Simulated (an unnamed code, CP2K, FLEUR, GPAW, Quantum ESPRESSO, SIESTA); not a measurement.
# Code comparison for BaAl2Ga2 (I4/mmm, 5 atoms in the cell)

Self-consistent single point, at a second geometry (lattice scaled by 0.98). First geometry:

```yaml
crystal:
  lattice:
    - [-2.25718, 2.25718, 5.57623]
    - [2.25718, -2.25718, 5.57623]
    - [2.25718, 2.25718, -5.57623]
  atoms:
    - { symbol: Ba, position: [0.00000, 0.00000, 0.00000] }
    - { symbol: Al, position: [0.75000, 0.25000, 0.50000] }
    - { symbol: Al, position: [0.25000, 0.75000, 0.50000] }
    - { symbol: Ga, position: [0.37971, 0.37971, 0.00000] }
    - { symbol: Ga, position: [0.62029, 0.62029, 0.00000] }
```

Shared settings, as the unnamed code writes them: kpoints.mp_grid.grid = 7 7 7; scf.occupations.method = gaussian; scf.occupations.width = 0.0073 Ry. Potentials and cutoffs stand in the table.

```tsv
code	model	ΔF from the first geometry (meV/atom)	pressure (GPa)	largest force (eV/Å)	cutoff
GPAW	PBEsol, GPAW PAW datasets PBEsol (made by gpaw-setup)	2.6	2.22	0.292	600 eV
CP2K	PBEsol, GPW, DZVP-MOLOPT-SR-GTH basis, GTH-PBE potentials (GTH_POTENTIALS)	5.3	2.50	0.182	grid 600 Ry
SIESTA	GGA PBEsol, numerical atomic orbitals DZP, PseudoDojo PBEsol standard norm-conserving potentials (rewritten from UPF to PSML)	27.5	5.55	0.222	grid 300 Ry
FLEUR	PBEsol, all-electron FLAPW (FLEUR), scalar-relativistic valence	–	–	0.233	Kmax 4.4 1/bohr
unnamed code	PBEsol, PAW files made with PBE	-4.3	1.26	0.227	30.9 Ry
Quantum ESPRESSO	PBEsol, PseudoDojo standard norm-conserving (PBESOL) pseudopotentials	-4.3	1.26	0.225	80 Ry
```

A dash marks a value that a program does not give, or that is left out as unsure.

The spread over the programs that give each value: ΔF from the first geometry within 31.8 meV/atom; pressure within 4.29 GPa; largest force within 0.110 eV/Å.

CP2K and SIESTA use small atom-centred bases, whose incompleteness enters pressures, forces and empty levels differently from a plane-wave cutoff. FLEUR treats all electrons, but the usual bases taken here (sphere radii, linearisation, local orbitals, empty states) were not tested for convergence, so the values are no reference for the others. The unnamed code's pressure is given at a fixed set of plane waves, as the other plane-wave codes print theirs. In the pressure, CP2K (by 1.23) and SIESTA (by 4.29) lie more than 1 GPa from the median of the plane-wave programs. In the force vectors, SIESTA (by 0.449) lies more than 0.08 eV/Å from the median of the plane-wave programs.

The starting cell comes from a database of computed structures (which also holds hypothetical and non-ambient phases and stackings), without a prior relaxation at this level. Its lattice was rescaled by a random factor within 2.5 % of one. For this run, on top of that: lattice scaled by 0.98.

Left out of this page: Elk (not drawn, or without a comparable value).

Keys are those of the unnamed code.
